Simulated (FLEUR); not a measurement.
## FLEUR run on GaP (R3m, 2 atoms in the cell): self-consistent single point

Method: PBE, all-electron FLAPW (FLEUR), scalar-relativistic valence in FLEUR.

This input was run:

Input of the input generator:

```
GaP crystal
&input film=f /
-0.0000000000 5.1649522007 5.1649522007
5.1649522007 0.0000000000 5.1649522007
5.1649522007 5.1649522007 0.0000000000
1.0
1.0 1.0 1.0

2
31 0.0052810000 0.0052810000 0.0052810000
15 0.2500000000 0.2500000000 0.2500000000

&comp jspins=1 /
&kpt div1=4 div2=4 div3=4 gamma=t /
&end /
```

```xml
<?xml version="1.0" encoding="UTF-8" standalone="no"?>
<fleurInput fleurInputVersion="0.39">
   <comment>
      GaP crystal                                                                                         
   </comment>
   <calculationSetup>
      <cutoffs Kmax="4.1" Gmax="16.4" GmaxXC="16.4" numbands="0"/>
      <scfLoop itmax="60" minDistance="0.00001" maxIterBroyd="40" imix="Anderson" alpha="0.05" precondParam="0.0" spinf="2.0"/>
      <coreElectrons ctail="T" frcor="F" kcrel="0" coretail_lmax="0"/>
      <xcFunctional name="pbe" relativisticCorrections="F"/>
      <magnetism jspins="1"/>
      <soc l_soc="F" theta="0.0" phi="0.0" spav="F"/>
      <expertModes spex="0" secvar="F"/>
      <geometryOptimization l_f="T" forcealpha="1.0" forcemix="BFGS" epsdisp="0.00001" epsforce="0.00001"/>
      <ldaU l_linMix="F" mixParam="0.05" spinf="1.0"/>
   </calculationSetup>
   <cell>
      <bzIntegration valenceElectrons="18.0" mode="hist" fermiSmearingEnergy="0.00073499">
         <kPointListSelection listName="default-1"/>
         <!-- k-points included here -->
         <xi:include xmlns:xi="http://www.w3.org/2001/XInclude" href="kpts.xml"> </xi:include>
      </bzIntegration>
      <!-- symmetry operations included here -->
      <xi:include xmlns:xi="http://www.w3.org/2001/XInclude" href="sym.xml"> </xi:include>
      <bulkLattice scale="1.0">
         <bravaisMatrix>
            <row-1>    0.0000000000000000     5.1649522007000002     5.1649522007000002</row-1>
            <row-2>    5.1649522007000002     0.0000000000000000     5.1649522007000002</row-2>
            <row-3>    5.1649522007000002     5.1649522007000002     0.0000000000000000</row-3>
         </bravaisMatrix>
      </bulkLattice>
   </cell>
   <atomSpecies>
      <species name="Gallium (Ga)" element="Ga" atomicNumber="31">
         <mtSphere radius="2.47" gridPoints="853" logIncrement="0.015"/>
         <atomicCutoffs lmax="10" lnonsphr="8"/>
         <electronConfig flipSpins="F">
            <coreConfig>(1s1/2) (2s1/2) (2p1/2) (2p3/2) (3s1/2) (3p1/2) (3p3/2)</coreConfig>
            <valenceConfig>(4s1/2) (3d3/2) (3d5/2) (4p1/2) (4p3/2)</valenceConfig>
            <stateOccupation state="(4p1/2)" spinUp="0.1666666666667" spinDown="0.1666666666667"/>
            <stateOccupation state="(4p3/2)" spinUp="0.3333333333333" spinDown="0.3333333333333"/>
         </electronConfig>
         <energyParameters s="4" p="4" d="3" f="4"/>
         <lo type="HELO" l="2" n="4" eDeriv="0"/>
      </species>
      <species name="Phosphorous (P)" element="P" atomicNumber="15">
         <mtSphere radius="1.62" gridPoints="559" logIncrement="0.02"/>
         <atomicCutoffs lmax="6" lnonsphr="4"/>
         <electronConfig flipSpins="F">
            <coreConfig>(1s1/2) (2s1/2) (2p1/2) (2p3/2)</coreConfig>
            <valenceConfig>(3s1/2) (3p1/2) (3p3/2)</valenceConfig>
            <stateOccupation state="(3p1/2)" spinUp="0.5" spinDown="0.5"/>
            <stateOccupation state="(3p3/2)" spinUp="1.0" spinDown="1.0"/>
         </electronConfig>
         <energyParameters s="3" p="3" d="3" f="4"/>
      </species>
   </atomSpecies>
   <atomGroups>
      <atomGroup species="Gallium (Ga)">
         <relPos label="                   1">.0052810000 .0052810000 .0052810000</relPos>
         <force calculate="T" relaxXYZ="TTT"/>
      </atomGroup>
      <atomGroup species="Phosphorous (P)">
         <relPos label="                   2">1.000/4.000 1.000/4.000 1.000/4.000</relPos>
         <force calculate="T" relaxXYZ="TTT"/>
      </atomGroup>
   </atomGroups>
   <output dos="F" band="F" slice="F">
      <checks vchk="F" cdinf="F"/>
      <bandDOS minEnergy="-.5*Htr" maxEnergy="0.5*Htr" sigma="0.015" storeEVData="T"/>
      <vacuumDOS vacdos="F" integ="F" star="F" nstars="0" locx1="0.0" locy1="0.0" locx2="0.0" locy2="0.0" nstm="0" tworkf="0.0"/>
      <unfoldingBand unfoldBand="F" supercellX="1" supercellY="1" supercellZ="1"/>
      <plotting iplot="0" polar="F">
         <plot TwoD="T" vec1="  1.0  0.0  0.0" vec2="  0.0  1.0  0.0" vec3="  0.0  0.0  1.0" zero="  0.0  0.0  0.0" file="plot"/>
      </plotting>
      <chargeDensitySlicing numkpt="0" minEigenval="0.0" maxEigenval="0.0" nnne="0" pallst="F"/>
      <specialOutput eonly="F"/>
      <magneticCircularDichroism mcd="F" energyLo="-10.0" energyUp="0.0"/>
   </output>
  <!-- We include the file relax.xml here to enable relaxations (see documentation) -->
  <xi:include xmlns:xi="http://www.w3.org/2001/XInclude" href="relax.xml"> <xi:fallback/> </xi:include>
</fleurInput>
```

Output (repeated stretches shortened):

```
      Welcome to FLEUR        (www.flapw.de)
      MaX-Release 8.1          (www.max-centre.eu)

 ========== k-point set info ==========
 Selected k-point list: default-1
 k-point list type: mesh
 4 x 4 x 4
 Number of k points: 13

 ------------Calculation Setup---------------------------
 Number of basis functions:          342
 Iteration:     1   Distance:       9.23353659 me/bohr^3
 Iteration:     2   Distance:       8.49613346 me/bohr^3
 Iteration:     3   Distance:       4.68152711 me/bohr^3
 Iteration:     4   Distance:       1.76601013 me/bohr^3
 Iteration:     5   Distance:       1.39060614 me/bohr^3
 Iteration:     6   Distance:       0.28800215 me/bohr^3
   [... 5 lines left out ...]
 Iteration:    12   Distance:       0.00104612 me/bohr^3
 Iteration:    13   Distance:       0.00023866 me/bohr^3
 Iteration:    14   Distance:       0.00005703 me/bohr^3
 Iteration:    15   Distance:       0.00005445 me/bohr^3
 Iteration:    16   Distance:       0.00000577 me/bohr^3
 Reset of history

 Run finished successfully
 Stop message:
   Structural relaxation: new displacements generated

[file out, last iteration]
             iter=     17
          p o t e n t i a l   g e n e r a t o r
[...]
          integral of pseudo charge density inside the slab=        0.000000   0.000000
     coulomb potential in the interstitial region:
          density-coulomb potential integrals
          total density-coulomb potenti    -3502.2709031394
          density-effective potential integrals for spin  1
          total density-effective poten   -3.6307228856E+03
          charge density-energy density integrals
          total charge density-energy d   -9.8929724727E+01
 Updated energy parameters for spin:           1
  Atom    1 4s branch from -5.06 to  0.74 htr. ; e_l = -0.0361
  Atom    1 4p branch from -3.25 to  1.32 htr. ; e_l =  0.1612
  Atom    1 3d branch from -9.99 to -0.30 htr. ; e_l = -0.3211
  Atom    1 4f branch from -9.99 to  3.01 htr. ; e_l =  0.5160
  Atom    1-4d branch from  1.80 to  1.80 htr. ; e_l(l  1.8022
  Atom    2 3s branch from -5.94 to  2.49 htr. ; e_l = -0.4965
  Atom    2 3p branch from -4.12 to  2.98 htr. ; e_l = -0.3319
  Atom    2 3d branch from -9.99 to  3.05 htr. ; e_l = -0.1515
  Atom    2 4f branch from -9.99 to  6.85 htr. ; e_l =  0.0108
[...]
 fermi energy and band-weighting factors:
at   0.00000   0.00000   0.00000   k-weight:    0.015625
   15 eigenvalues :
   -0.330897   -0.330402   -0.330402   -0.327027   -0.327027   -0.252835    0.198149    0.207901
    0.207901    0.268585    0.344283    0.344283    0.350304    0.527179    0.562815
   [... 2 blocks of this kind left out ...]

[...]
FERMIE:
          first approx. to ef    (T=0)  :   0.207901 htr   (energy of the highest occ. eigenvalue)
          number of occ. states  (T=0)  :        117
          first approx. to seigv (T=0)  :  -3.147334 htr
          sum of weights of occ. states :   9.000000
          sum of semicore charge        :   0.000000 e
FERHIS:  Fermi-Energy by histogram:
          bandgap                     :   0.055295 htr
          charge neutrality (T=0)     :   0.000000    (zero if the highest occ. eigenvalue is "entirely" occupied)
          no eigenvalues within 8 tkb of ef reverts to the t=0 k method.
          number of occ. states       :       117
          sum of the valence weights  :    9.000000
          entropy         :   0.000000 *kb htr/K =   0.00000 htr/K
          sum of val. single particle energies:        -3.1473341332 htr
 Direct bandgap for spin            1 :    6.0684786317930173E-002  Htr
 at k-point            1  with k-vector    0.0000000000000000        0.0000000000000000        0.0000000000000000
          valence density: spin= 1
[...]
     l-like charge
     atom     s        p        d        f        total
 -->  1    0.91685  1.00107 10.04036  0.02801   11.99593
 -->  2    0.67202  0.93250  0.01574  0.00064    1.62102
          total charge for spin  1=   18.000000
          interst. charge =       4.383049
          mt charge=             11.995934    1.621018
          total charge  =   18.000000
          z= 31.     r(1)=  0.695686E-05     dx= 0.015000     m.t.index= 853
               n    l     j    energy       weight
               1.   0.   0.5 -375.4561      2.0000
               2.   0.   0.5  -45.9914      2.0000
               2.   1.   0.5  -40.6679      2.0000
               2.   1.   1.5  -39.6517      4.0000
               3.   0.   0.5   -5.0640      2.0000
               3.   1.   0.5   -3.3439      2.0000
               3.   1.   1.5   -3.2107      4.0000
          atom type    1  (spin 1)
          kinetic energy=  0.184822527685E+04     sum of the eigenvalues= -0.111249608259E+04
          0.00053483  electrons lost from core.
          z= 15.     r(1)=  0.230562E-04     dx= 0.020000     m.t.index= 559
               n    l     j    energy       weight
               1.   0.   0.5  -76.1438      2.0000
               2.   0.   0.5   -5.9591      2.0000
               2.   1.   0.5   -4.1616      2.0000
               2.   1.   1.5   -4.1280      4.0000
          atom type    2  (spin 1)
          kinetic energy=  0.334482112903E+03     sum of the eigenvalues= -0.189040753395E+03
          0.00900642  electrons lost from core.
          total charge for spin  1=   46.000000
          interst. charge =       4.392519
          mt charge=             29.995469   11.612012
          total charge  =   46.000000
          zc=    46.000000     qfix=    1.000000
     t o t a l  e n e r g y
          sum of eigenvalues =             -1304.6841701198
          density-coulomb potential int    -3502.2709031394
          density-effective potential i    -3630.7228855952
          charge density-ex.-corr.energ      -98.9297247274
          el.-nucl. inter. diff. m.t.       2342.0000124038
          Madelung term for atom type:        -9.1649087573
          el.-nucl. inter. diff. m.t.        397.4358486438
          Madelung term for atom type:       -13.6209498375
 ---->    total energy=                    -2286.2481804641 htr
 ---->    (input%tkb*entropy) TS=              0.0000000000 htr
 ---->    free energy=                     -2286.2481804641 htr
      extrapolation for T->0
 ---->    total electron energy=           -2286.2481804641 htr
 ***** TOTAL FORCES ON ATOMS *****
 TOTAL FORCE FOR ATOM TYPE=  1  X=  0.055   Y=  0.055   Z=  0.055
                       FX_TOT=-0.006321 FY_TOT=-0.006321 FZ_TOT=-0.006321
 TOTAL FORCE FOR ATOM TYPE=  2  X=  2.582   Y=  2.582   Z=  2.582
                       FX_TOT= 0.006346 FY_TOT= 0.006346 FZ_TOT= 0.006346
```

The run converged in 16 iterations. FLEUR gives forces in its relaxation mode, with a further iteration, so its stop message speaks of a relaxation.

The starting cell has typed, rounded lattice constants, without a prior relaxation at this level. Its lattice was rescaled by up to half a per cent. One atom was moved a little off its site on purpose. Values depend on the basis (sphere radii, cutoffs, local orbitals), which need not be converged.

Cost on one core of a shared machine: roughly 60 s.
